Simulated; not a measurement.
## A computed series for VPbO3: element substitutions

The reference is VPbO₃ in the cubic perovskite structure (space group Pm-3m, No. 221; a = 3.845 Å; a cell from a computed database, its experimental status unchecked).

Each row replaces one element on all its sites; cell and atoms are relaxed.

Computed with Kohn–Sham DFT with the PBEsol functional, run with PAW and 420 eV plane waves, scalar-relativistic without spin-orbit coupling.

```csv
variant,largest site moment,density
base,0.00 μB,8.94 g/cm³
Pb → Pt,0.82 μB,9.34 g/cm³
O → Te,1.54 μB,7.44 g/cm³
Pb → C,…,…
```

Some entries are withheld; estimate them.


- Pb → C, largest site moment: 0.78 μB
- Pb → C, density: 3.72 g/cm³

The magnetic state is the one reached from the starting moments; the real material's order can differ, and small cells can't hold many antiferromagnetic ones. No phonon test of stability was made. As relaxed here, VPtO3, VPbTe3 and VCO3 are hypothetical phases, not in the database extracts checked. Seeded moments were not kept for the base. No Hubbard U is applied, and correlation can decide whether such a compound is a metal. Spin-polarised in the final run: VPtO3, VPbTe3 and VCO3; the other runs are not. An odd electron count without spin: VPbO3. Many cubic perovskites are stable only at high temperature; tilts and polar distortions were not tested.
